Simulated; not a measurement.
# Ti–O bond length (Å) in related cells

A. BaTiO3 (P4mm)
B. BaTiO3 (Amm2)
C. BaTiO3 (R3m)

Plane-wave PAW calculations with the program, its default PAW set. Each column's cells are at rest at that level. The structures are the rest points that the relaxations reached, not proven lowest. Atoms count as bonded under 1.18 times the sum of their covalent radii (1.35 for H and a metal); two metal atoms count in their first shell alone, and not where both have two or more other neighbours. Mean, with the range where bonds differ.

| system | r2SCAN |
|---|---|
| A | 2.014 (1.821 to 2.291) |
| B | 2.017 (1.852 to 2.208) |
| C | 2.018 (1.872 to 2.163) |

With r2SCAN the value differs by no more than 0.004 Å between the cells, the mean at least.
